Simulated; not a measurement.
Take BN in the h-BN type structure (space group P6_3/mmc, No. 194; a = 2.500 Å, c = 6.413 Å; layered, stacked along the Cartesian z axis) as the base.

Modification: full substitution N → P, then cell and atoms are relaxed.

Levels (PAW, earlier PAW set): PBEsol-D3(BJ) (420 eV, spin-orbit coupling left out); r2SCAN (500 eV, no spin-orbit coupling).

The geometry is relaxed with PBEsol-D3(BJ).

| Item | Value |
|---|---|
| PBEsol-D3(BJ) width of the top valence band | 3.41 eV |
| PBEsol-D3(BJ) band gap | 0.34 eV |
| PBEsol-D3(BJ) smallest direct gap | 0.65 eV |

Q: How does going to r2SCAN change the width of the top valence band, band gap and smallest direct gap?

A: The width of the top valence band increases by 0.16 eV, from 3.41 eV to 3.57 eV; the band gap grows by 0.22 eV to 0.56 eV; the smallest direct gap increases by 0.21 eV (0.65 eV → 0.86 eV).

Single points use the geometry relaxed with PBEsol-D3(BJ). No phonon test of stability was made. As relaxed here, BP is a hypothetical phase, not in the database extracts checked.
